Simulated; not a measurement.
The parent structure is LiNbO3 (space group R-3c, No. 167; a = 5.223 Å, c = 13.795 Å (hexagonal axes)).

Level of theory: PBE (PAW, spin-orbit coupling left out).

Before the change:

- Valley order: F (1/2, 0, 1/2) 2.50 eV; Γ 2.55 eV
- Lattice parameter a: 5.223 Å

Perturbation: cell and atoms relaxed at a pressure of 3 GPa.

Q: What happens to the mean gap deformation potential ΔEg/Δln V, valley order and lattice parameter a?

A: The mean gap deformation potential ΔEg/Δln V amounts to -3.2 eV; the valley order (the lowest conduction-band minima on the path, energy above the VBM, named in the base's zone) goes from F (1/2, 0, 1/2) 2.50 eV; Γ 2.55 eV to F (1/2, 0, 1/2) 2.57 eV; Γ 2.62 eV; the lattice parameter a falls by 0.035 Å to 5.188 Å.

Load acts through the strain it causes; cell and atoms are relaxed under it. No phonon test of stability was made.
